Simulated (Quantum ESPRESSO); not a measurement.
**One base run on Mg₂Si₃ (P-1, 10 atoms in the cell) and variants with one to four settings moved**

```xyz
10
Lattice="3.5272 0.0000 0.0000 -1.6875 5.8648 0.0000 -1.5921 -1.9904 8.7728" Properties=species:S:1:pos:R:3 pbc="T T T"
Mg    -0.6753     3.0114     5.1782
Mg     0.9229     0.8630     3.5946
Mg     1.0567    -1.2202     7.7507
Mg    -0.8092     5.0946     1.0221
Si    -0.6501     1.8100     7.9084
Si     0.8977     2.0644     0.8644
Si     1.1071     1.1441     6.3134
Si    -0.8595     2.7303     2.4594
Si    -0.7021    -0.5842     5.5491
Si     0.9497     4.4586     3.2237
```

Base run A: LDA (PZ), GBRV 1.5 ultrasoft (LDA) pseudopotentials (Quantum ESPRESSO), self-consistent single point.

Its settings: ecutwfc = 40 Ry; ecutrho = 200 Ry; occupations = smearing; smearing = cold; degauss = 0.0073499 Ry; potentials = {Mg: mg_lda_v1.4.uspp.F.UPF, Si: si_lda_v1.uspp.F.UPF}; K_POINTS = automatic 6 3 2 0 0 0; conv_thr = 1e-09 Ry.

The starting cell comes from a database of computed structures (which also holds hypothetical and non-ambient phases and stackings), without a prior relaxation at this level. In the base run, with a pressure of about -3 GPa the cell is away from its equilibrium volume at this level. Without a gap this mesh is coarse (it stands for a supercell whose shortest vector is 18 Å).

ΔF is the free energy per atom less that of run A. A dash stands where there is no value to compare (another energy zero or no entropy term, no result, no spin, no clean gap, or a mesh too coarse for one). Total energies depend on the potentials, the functional and any Hubbard or dispersion term, so they are compared only between runs that share all of them.

Run A gave: pressure (GPa) -3.20; largest force (eV/Å) 0.127; k-points 20; valence electrons 64.

Runs:
- B: lattice scaled by 0.985
- C: conv_thr: 1e-09 Ry → 0.0073 Ry
- D: nosym: default → true
- E: smearing: cold → mp; degauss: 0.0073499 Ry → 0.0036749 Ry
- F: ecutrho: 200 Ry → 640 Ry
- G: K_POINTS: automatic 6 3 2 0 0 0 → automatic 3 2 2 1 1 1
- H: degauss: 0.0073499 Ry → 0.058799 Ry
- I: ecutwfc: 40 Ry → 50 Ry; ecutrho: 200 Ry → 400 Ry; pseudopotentials: {Mg: mg_lda_v1.4.uspp.F.UPF, Si: si_lda_v1.uspp.F.UPF} → {Mg: Mg.pbe-n-kjpaw_psl.0.3.0.UPF, Si: Si.pbe-n-rrkjus_psl.1.0.0.UPF}; input_dft: default → revpbe [revPBE]
- J: conv_thr: 1e-09 Ry → default
- K: mixing_beta: default → 0.5

Task: What does run C change against A?

Result: The free energy rises by 1.3 meV/atom, the pressure goes from -3.20 to -4.78 GPa and the largest force goes from 0.127 to 1.001 eV/Å.

Task: What does run E change against A?

Result: The free energy stays essentially unchanged (within 1 meV/atom), the pressure moves little (-3.20 to -3.19 GPa) and the largest force goes from 0.127 to 0.132 eV/Å.

| run | ΔF (meV/atom) | pressure (GPa) | largest force (eV/Å) | k-points | valence electrons |
|---|---|---|---|---|---|
| A | 0.00 | -3.20 | 0.127 | 20 | 64 |
| B | -8.6 | -0.09 | 0.152 | 20 | 64 |
| C | 1.26 | -4.78 | 1.001 | 20 | 64 |
| D | 0.00 | -3.20 | 0.127 | 20 | 64 |
| E | -0.06 | -3.19 | 0.132 | 20 | 64 |
| F | -0.01 | -3.20 | 0.127 | 20 | 64 |
| G | -42.9 | -3.81 | 0.426 | 6 | 64 |
| H | 2.3 | -3.29 | 0.130 | 20 | 64 |
| I | – | 0.69 | 0.129 | 20 | 32 |
| J | 0.00 | -3.21 | 0.127 | 20 | 64 |
| K | 0.00 | -3.20 | 0.127 | 20 | 64 |
